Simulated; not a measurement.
Checking a run of the unnamed code on Na (Im-3m, 1 atom in the cell). The aim is a self-consistent single point with DFT, PBE, plane waves, PAW files.

Input:

Unnamed-code input:
```yaml
# Na
crystal:
  lattice:
    - [-2.057316, 2.057316, 2.057316]
    - [2.057316, -2.057316, 2.057316]
    - [2.057316, 2.057316, -2.057316]
  atoms:
    - { symbol: Na, position: [0.000000, 0.000000, 0.000000] }
basis:
  ecutwfc: 145.0
kpoints:
  mp_grid: { grid: [8, 8, 8] }
hamiltonian:
  xc: pbe
  pseudopotentials: { paw: { folder: ./paw }, kind: paw }
scf:
  occupations: { method: methfessel_paxton, width: 0.05 }
output:
  forces: true
  eigenvalues: true
  stress: true
```

Output, abridged:

```
WARN basis.ecutwfc = 145 eV is below the records' recommended cutoff, and the density's cutoff is lower with it unless basis.ecutrho_ratio is high enough to …
WARN dft: RAYON_NUM_THREADS=1 ignored (pool sized by the plan → 1); use --threads N
Pseudopotentials: kind: paw
Pseudopotential: Na, paw, valence charge 9
Crystal: 1 atoms, lattice volume = 34.831 Å³
Basis set: ecut = 145 eV, 141 PW (Γ), exchange–correlation on 30×30×30 points (8 copies of the dense FFT grid, shifted against one another)
Bands: 9, of which v1, the nominal top of the filled ones, is band 5 counted from 1 (4 counted from 0)
Symmetry: 48 space group operations
Space group: Im-3m (ITA 229), of the structure as read, at distance tolerance 3.3e-5 Å
k-points: 29 of 512
Initial density: superposition of atomic densities (chi_scale 0.1, normalization cell)
Initial wavefunctions: pseudopotential atomic-orbital guess
Eigensolver: davidson
Functional: x = pbe(κ = 0.804, μ = 0.2195149727645171), c = pbe(β = 0.06672455060314922)
SCF iter   1: F=—  HF=-1469.384745 eV  |F-HF|=—  |Δ(HF+E_count)|=         —  Δρ=1.58e-1  dr2=2.87e0  ethr=3.10e-3  ⟨swp⟩=4.0  Hψ=1432  notcnv=0
all-band conjugate gradients solve this SCF's bands
preconditioner: auto → none
SCF iter   2: F=—  HF=-1467.039818 eV  |F-HF|=—  |Δ(HF+E_count)|=    2.34e0  S|Δr|=    0.00e0  Δρ=3.86e-2  dr2=1.26e-1  ethr=3.10e-3  ⟨swp⟩=2.0  Hψ=741  notcnv=0  defer=13
   [... lines left out ...]
SCF iter   5: F=—  HF=-1466.924288 eV  |F-HF|=—  |Δ(HF+E_count)|=   8.67e-5  S|Δr|=    0.00e0  Δρ=5.90e-5  dr2=5.64e-7  ethr=1.41e-6  ⟨swp⟩=2.1  Hψ=374  notcnv=0  defer=13
SCF iter   6: F=—  HF=-1466.924896 eV  |F-HF|=—  |Δ(HF+E_count)|=   6.08e-4  S|Δr|=    0.00e0  Δρ=2.85e-5  dr2=1.36e-7  ethr=1.11e-9  ⟨swp⟩=6.6  Hψ=1403  notcnv=0
SCF iter   7: F=-1466.924896 eV  HF=-1466.924896 eV  |F-HF|=4.98e-8  |Δ(HF+E_count)|=   2.87e-8  S|Δr|=    0.00e0  Δρ=1.78e-5  dr2=5.12e-8  ethr=1.11e-9  ⟨swp⟩=3.0  Hψ=606  notcnv=0
SCF 1 converged in 7 iterations: F = -1466.924896 eV  dr2 = 5.12e-8
Stability not checked (fill_not_monotonic)
Free energy (F): -1466.924896 eV
Internal energy: -1466.924472 eV  (E = F + TS)
E sigma→0 (E₀):  -1466.924790 eV
Entropy (-TS):   -0.000424 eV (-0.424 meV/atom)
Fermi energy:    2.035511 eV
--- Forces (eV/Å), atoms counted from 1 ---
  atom   1  Na     0.00000000    -0.00000000    -0.00000000
--- Stress (GPa, compression-positive) ---
        2.866516       0.000000      -0.000000
       -0.000000       2.866516       0.000000
        0.000000       0.000000       2.866516
  P = ⅓ Tr σ = 2.8665 GPa (28.665 kbar)
  The stress holds the Pulay correction. Without it, at fixed plane waves, as pw.x and ABINIT print it: P = -348.4136 GPa
```

### Question
Is this run sound? If not, what is wrong?

### Answer
The run is not sound. The fault is a basis or grid far too coarse for these potentials. Far below the cutoff that the potentials were made for, the basis cannot represent the orbitals near the nuclei, and energies, forces and above all the stress go wrong. To fix it, restore the cutoff that the potentials need and check convergence. The run converged in 7 iterations without an error; against the sound input the free energy goes up by 19.5 eV/atom and the pressure goes from 0.54 to 2.87 GPa. At a fixed set of plane waves, without the program's Pulay estimate, the pressure is -348.41 GPa against 0.54 GPa.

An input that runs soundly differs in these lines (not the only fix; some lines may just follow from the change or write a value another way):
```diff
-  ecutwfc: 145.0
+  ecutwfc: 420.0
```

With that input, the run converged in 5 iterations: free energy E − TS (on the zero of these files) -1486.4021 eV; Fermi level (on the code's own zero) 2.11 eV; pressure 0.54 GPa (DFT, PBE, plane waves, PAW files).

On the sound input: the starting cell comes from a database of computed structures (which also holds hypothetical and non-ambient phases and stackings), without a prior relaxation at this level. Its lattice was rescaled by a random factor within 2.5 % of one. The unnamed code's pressure includes its estimate of the finite-basis (Pulay) stress.
